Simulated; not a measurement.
The reference is Ga2O3 in the corundum structure (space group R-3c, No. 167; a = 5.0003 Å, c = 13.4488 Å (hexagonal axes)). Axes: x lies along a and z along c of the hexagonal cell.

Level of theory: PBEsol (PAW; 420 eV plane waves; without spin-orbit coupling).

For the base:

The electron mass is 0.22 mₑ (at Γ).

Modification: tensor shear ε_xz = +1.20 % (engineering shear γ = 0.0240); the atoms relax in the strained cell.

Question: What does the calculation give for the energy relative to the base after the change?

Answer: The energy goes up by 1.4 meV/atom.

Question: How does this affect the electron mass?

Answer: The electron mass stays 0.22 mₑ (at Γ).

The levels and masses belong to the bands next to the band gap. Masses are band curvatures over ±0.01 Å⁻¹ around the edge. No phonon test of stability was made.
